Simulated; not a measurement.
Consider this model of amorphous Al28O45In2.

```xyz
75
Lattice="9.4968 0.0000 0.0000 0.0000 9.4968 0.0000 0.0000 0.0000 9.4968" Properties=species:S:1:pos:R:3 pbc="T T T"
Al     2.4089     0.4271     5.2528
Al     0.0532     0.7881     7.0877
Al     3.3142     7.1415     6.7134
Al     8.9905     5.6538     0.2605
Al     5.5433     2.5736     7.1849
Al     4.2968     5.5298     2.2502
Al     6.8988     0.6560     1.9466
Al     4.7984     2.3611     1.8204
Al     5.4676     8.6848     6.4489
Al     2.2972     7.0101     0.3363
Al     1.1923     5.4263     7.0689
Al     8.3404     3.8835     7.0605
Al     6.2783     7.7868     0.0637
Al     4.0143     8.6322     2.7966
Al     2.6543     2.6572     7.2308
Al     8.8242     5.3693     4.8832
Al     1.1768     0.6947     2.5380
Al     5.7612     0.9717     4.4252
Al     6.8386     5.9395     2.6164
Al     8.3044     7.5628     7.3573
Al     2.3427     3.9514     0.4005
Al     9.2905     8.7734     0.6350
Al     0.2741     3.9360     2.7584
Al     6.6498     3.7779     0.4661
Al     3.8860     3.3123     4.6039
Al     5.7436     5.4092     5.5017
Al     2.3295     5.8435     4.0119
Al     8.6911     2.2312     4.5059
O      3.1642     4.3801     3.4281
O      3.1161     2.4266     1.0953
O      8.2841     3.8267     3.8043
O      5.1318     4.1210     1.3196
O      7.4414     1.0157     3.7325
O      7.9013     6.6013     3.8078
O      3.3836     6.9525     3.1386
O      5.6751     6.8597     1.5468
O      2.4670     5.9236     5.7493
O      2.2673     4.1277     8.0787
O      0.5968     2.2084     3.3051
O      0.3446     4.2176     5.9576
O      0.5073     7.0870     0.6458
O      7.5900     6.7860     8.8058
O      0.6859     4.1899     1.0695
O      7.6969     4.9869     1.3059
O      9.0975     8.9781     8.1978
O      3.1985     8.4051     0.9550
O      0.6979     5.4743     3.5797
O      9.2628     4.9105     8.2135
O      9.4171     6.7807     6.1703
O      2.6173     0.1807     3.4803
O      4.1226     2.1048     8.1047
O      5.7471     1.1331     6.1735
O      8.4850     2.1049     6.3595
O      1.5730     1.3812     7.7413
O      9.4143     8.9516     2.6536
O      5.1500     8.8466     4.3080
O      7.3663     4.9943     6.0167
O      6.6787     2.2053     1.2123
O      6.8243     3.4072     8.1884
O      5.0938     0.4463     1.9505
O      5.3360     8.5810     8.3033
O      0.6081     0.2249     5.4548
O      7.4895     8.8990     0.9056
O      7.2862     8.4161     6.1693
O      3.3634     8.8708     6.3161
O      1.0233     0.5905     0.7778
O      2.2177     6.8297     8.0665
O      5.0158     6.7987     6.3262
O      3.0333     5.5211     0.9081
O      2.8074     2.2021     5.4998
O      4.9503     2.3392     3.6326
O      5.5660     5.3486     3.7073
O      4.8705     3.8632     6.0190
In     8.6273     8.3998     4.4900
In     3.0031     0.6316     9.2879
```

The numbers are results of PBE, scalar-relativistic without spin-orbit coupling (plane waves to 420 eV, PAW), not measurements.

It comes from a melt-quench run on a machine-learned potential (CHGNet), relaxed afterwards by DFT. O atoms were pushed apart under 1.9 Å during the dynamics, to hinder bonds among them. The hot cell started wider than the set density and was brought back towards it in steps. It is the lowest in DFT energy of 2 quenches. It is a model cell: composition and starting density were chosen by hand, and all elements were melted together. No dispersion term was used. Its density started from a set value of 3.40 and ended at 3.31 g/cm³. The quench (nominally 280 K/ps over its main leg) was far faster than any real one, so the model tends to hold more defects than a real film. Values belong to this one cell and scatter from quench to quench. The volume was free in the relaxation, at fixed shape. Stress components on the final sampling reach 2.5 GPa.

Bonds are counted up to Al-Al 2.66 Å, Al-O 2.28 Å, Al-In 2.89 Å, O-O 1.58 Å, O-In 2.50 Å, In-In 3.12 Å. Two cations that share two anions don't count as bonded, nor two that share one unless they lie closer than Al-Al 2.59 Å, Al-In 2.81 Å, In-In 3.04 Å.

### Question
Give the coordination numbers, mean bond lengths and angles.

### Answer

```json
{
 "Mean coordination of Al by anions": "4.46 (19 with 4, 5 with 5, 4 with 6)",
 "Mean coordination of O": "3.00 (1 with 2, 43 with 3, 1 with 4)",
 "Mean coordination of In by anions": "5.00 (2 with 5)",
 "Mean Al-O bond": "1.842 Å (spread 0.089 Å, 125 counted)",
 "Mean O-In bond": "2.190 Å (spread 0.111 Å, 10 counted)",
 "Bond angle at Al": "mean 107.8°, spread 22.7°",
 "Bond angle at O": "mean 116.7°, spread 17.0°",
 "Bond angle at In": "mean 102.5°, spread 28.7°"
}
```

### Question
Which atoms depart from the most common coordination of their element?

### Answer
Al4 has 5 (O48 1.73 Å, O44 1.79 Å, O41 1.80 Å, O42 2.04 Å, O43 2.05 Å); Al6 has 6 (O69 1.84 Å, O32 1.88 Å, O35 1.91 Å, O72 1.94 Å, O29 2.00 Å, O36 2.04 Å); Al8 has 5 (O71 1.82 Å, O30 1.83 Å, O32 1.86 Å, O60 1.94 Å, O58 1.98 Å); Al9 has 6 (O64 1.86 Å, O61 1.86 Å, O68 1.94 Å, O52 1.98 Å, O65 2.12 Å, O56 2.17 Å); Al11 has 6 (O40 1.85 Å, O48 1.90 Å, O37 1.90 Å, O38 1.97 Å, O67 2.00 Å, O49 2.06 Å); Al12 has 5 (O48 1.80 Å, O57 1.81 Å, O40 1.89 Å, O53 1.92 Å, O59 1.95 Å); Al14 has 5 (O35 1.83 Å, O50 1.87 Å, O60 1.90 Å, O56 1.90 Å, O46 2.03 Å); Al16 has 6 (O40 1.87 Å, O34 1.88 Å, O57 1.88 Å, O47 1.89 Å, O31 1.96 Å, O49 2.00 Å); Al22 has 5 (O66 1.81 Å, O63 1.83 Å, O41 1.83 Å, O45 1.95 Å, O55 2.03 Å); O49 has 4 (Al20 1.81 Å, Al16 2.00 Å, Al11 2.06 Å, In74 2.46 Å); O61 has 2 (Al13 1.76 Å, Al9 1.86 Å).

### Question
List the pairs of like atoms that count as bonded by the rules above.

### Answer
There are none by these rules.
